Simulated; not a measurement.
**Ti vacancy + N interstitial (hcp Ti host)**

All values below come from PBE, PAW (plane waves to 420 eV). Details: 48-site cell; 4×4×4 shifted k-points; start: the Ti site; off centre in the vacancy; no Hubbard U; not converged in cell size; the relaxation kept the symmetry of the starting site; relaxed from one start, so a lower configuration may exist; flagged in the runs: a host that isn't quite at rest in this cell.

Neighbours after relaxation, in Å: of the emptied site: N 2.11; of the N atom: Ti 2.01, Ti 2.02, Ti 2.02, Ti 2.03, Ti 2.06.

Formation energies E_f are those of the neutral cell. Chemical conditions: impurity bounded by its compound with the host (Δμ(Ti) = 0.00 eV, Δμ(N) = -3.43 eV, bounded by rock-salt TiN; only phases computed here count, gases as isolated molecules at 0 K). Reference phases: N: N2 molecule in a box, Ti: hcp Ti.

The name describes the start; the neighbours show where the atoms ended.

```
charge         moment (μB)  largest move off a lattice site (Å)  E_f, impurity bounded by its compound with the host (eV)
------  ------------------  -----------------------------------  --------------------------------------------------------
0       not spin-polarised                                 0.10                                                      2.27
```

Flagged in the runs: a host that isn't quite at rest in this cell.
